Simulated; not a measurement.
# What tensor shear ε_yz = −0.62 % does to SrVO3

The reference is SrVO3 in the cubic perovskite structure (space group Pm-3m, No. 221; a = 3.8417 Å; ferromagnetic). Axes: x, y, z lie along the cube axes.

It is then changed as follows: tensor shear ε_yz = −0.62 % (engineering shear γ = -0.0124), atoms relaxed at fixed cell.

The values are results of r2SCAN/PAW, without spin-orbit coupling, earlier PAW set, not measurements. Settings: 12×12×12 k-points, 0.05 eV Fermi–Dirac smearing.

Volume per atom: 11.34 Å³ (base 11.34 Å³)
Space group: Cmmm (No. 65) (base Pm-3m (No. 221))
Shortest interatomic distance: 1.921 Å (base 1.921 Å)
Energy relative to the base (free energy F): +0.7 meV/atom
Pressure (mean of the normal stresses, compression positive): 0.0 GPa (base 0.0 GPa)
Band gap: zero (base zero)
Magnetic state: ferromagnetic (base ferromagnetic)
Largest site moment: 0.82 μB (base 0.82 μB)
Stress (xx, yy, zz, yz, xz, xy; compression positive): (0.0, 0.0, 0.0, 1.6, 0.0, 0.0) GPa (rough)

Real SrVO3 is a paramagnetic metal without magnetic order; the ferromagnetic state is that of the r2SCAN calculation, and other magnetic states were not compared. Without a gap, meshes like the base's 12×12×12 leave anisotropic stresses uncertain by several tenths of a GPa, and small strain energies with them. The cells carry an imposed strain or load. Whether these cells are dynamically stable was not tested. No Hubbard U is applied, and correlation can decide whether such a compound is a metal.
